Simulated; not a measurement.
Results of PBE-D3(BJ) (plane waves, PAW) for SiO2 (model structure, started from the 2H-MoS2 type, P6₃/mmc, No. 194, 6 atoms in the cell).

Run with plane-wave cutoff 500 eV, 24×24×6 k mesh (along the axes of the cell as run), Fermi–Dirac smearing 0.05 eV, scalar-relativistic PAW data made under PBE.

Cell (relaxed at this level):

```cif
data_O4Si2
_chemical_formula_sum 'Si2 O4'
_space_group_name_H-M_alt 'P63/mmc'
_space_group_IT_number 194
_space_group_name_Hall '-P 6c 2c'
_cell_length_a 2.61269
_cell_length_b 2.61269
_cell_length_c 9.88910
_cell_angle_alpha 90.000
_cell_angle_beta 90.000
_cell_angle_gamma 120.000
loop_
_atom_site_label
_atom_site_type_symbol
_atom_site_symmetry_multiplicity
_atom_site_Wyckoff_symbol
_atom_site_fract_x
_atom_site_fract_y
_atom_site_fract_z
_atom_site_occupancy
Si1 Si 2 c 0.33333 0.66667 0.25000 1
O1 O 4 f 0.66667 0.33333 0.14028 1
```

### Question
Estimate the band gap that the calculation returns.

### Answer

* **band gap**: 3.14 eV (on the SCF k mesh)

Note: the relaxation could raise the start's symmetry but not lower it, so the cell can be a saddle point.

The computed numbers hold no vibrational or temperature effects.

Cost on a shared machine: about 3 core-minutes (a rough figure).

A model structure was made by putting elements into a prototype or built by hand; it is no filed structure, need not be a known phase, and can be a saddle point held by its symmetry.

The program is a code for electronic structure.
